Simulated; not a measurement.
Base system: Pt in the fcc (Cu type) structure (space group Fm-3m, No. 225; relaxed with 0.1 eV smearing).

```
CELL_PARAMETERS angstrom
      0.00000     1.98594     1.98594
      1.98594     0.00000     1.98594
      1.98594     1.98594     0.00000
ATOMIC_POSITIONS crystal
  Pt 0.00000 0.00000 0.00000
```

Cartesian axes are those of the cell as printed.

Level of theory: Kohn–Sham DFT with the PBE functional, run with PAW and 420 eV plane waves, spin-orbit coupling left out, earlier PAW set.

Perturbation: a pure shear with ε_xz = ε_zx = -0.0191, atoms relaxed at fixed cell.

Question: Estimate the effect on the stress.

Answer: The stress (xx, yy, zz, yz, xz, xy; compression positive) comes out as (0.8, -0.4, 0.8, 0.0, 2.9, 0.0) GPa.

Question: Estimate the effect on the energy relative to the base.

Answer: The energy goes up by 5.3 meV/atom.

The cells carry an imposed strain or load. No phonon test of stability was made. The final runs are not spin-polarised.
